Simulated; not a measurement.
Surface energy of the (10-12) surface of hcp Ru in its 1x1 cell, outermost plane spacing 1.06 Å in the ideal cut, worked from total energies, which count from the potentials' own zero.

Level of theory: PBEsol, at the PBE geometry (plane waves to 420 eV, PAW).

Model: 14-atom slab, 10.6 Å thick at the start, 14x6x1 mesh, Fermi-Dirac 0.1 eV, dipole correction, single point; on the structure that PBE left under its start's symmetry; no spin, no spin-orbit, no U.

| quantity | value |
|---|---|
| slab, Ru14 | -81423.1862 eV |
| bulk cell, Ru2, on the slab's in-plane mesh | -11632.9773 eV |
| area of one face | 17.351 Å² |

### Question
What surface energy follows, as the mean over the slab's two faces?

### Answer
the slab holds N = 7 bulk cells, so E(slab) − N·E(bulk) = 7.655 eV. Divided by 2A = 34.70 Å² this is 220.6 meV/Å², and with 1 eV/Å² = 16.02 J/m², γ = 3.53 J/m².
